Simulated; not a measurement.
AlAs under load (space group I-4m2), the program with PBE with spin-orbit coupling, rigid bands. Condition of this run: biaxial stress in (001) of 2.4 GPa (compression positive) (the target of the relaxation). Band gap 1.18 eV, N_c = 1.22e19 cm⁻³ and N_v = 7.71e18 cm⁻³ at 300 K, conductivity masses along z (a = (0.00, 2.78, 2.89) Å; b = (2.78, 0.00, 2.89) Å; c = (2.78, 2.78, 0.00) Å) of 0.265 mₑ (electrons) and 0.661 mₑ (holes). Take k_BT = 0.02585 eV.

Q: What thermal injection velocity √(2k_BT/πm) limits a ballistic channel along the direction named?

A: 1.05e7 cm/s for electrons and 6.62e6 cm/s for holes, a ratio of √(m_h/m_e) = 1.58, for dilute carriers.

Q: A film of it is 5 nm thick, with its normal along the direction named. Estimate the confinement energies in an infinite well.

A: ħ²π²/(2m t²) = 0.376 eV·nm²/(m/mₑ × t²) gives 56.8 meV for electrons and 22.8 meV for holes, so the gap would widen to about 1.26 eV. Finite barriers and nonparabolic bands lower this, and with several valleys or bands the heaviest mass along the normal sets the lowest level, not this average.

Q: What built-in voltage has an abrupt junction with N_A = 1e17 and N_D = 1e18 cm⁻³, all dopants ionised?

A: V_bi = E_g/e − (k_BT/e) ln(N_c N_v/(N_A N_D)) = 1.18 − 0.02585 × 6.85 = 1.00 V, for the computed gap.

Rigid bands with the computed gap; masses take one relaxation time for all states. Geometry: cell and atoms relaxed with PBEsol.
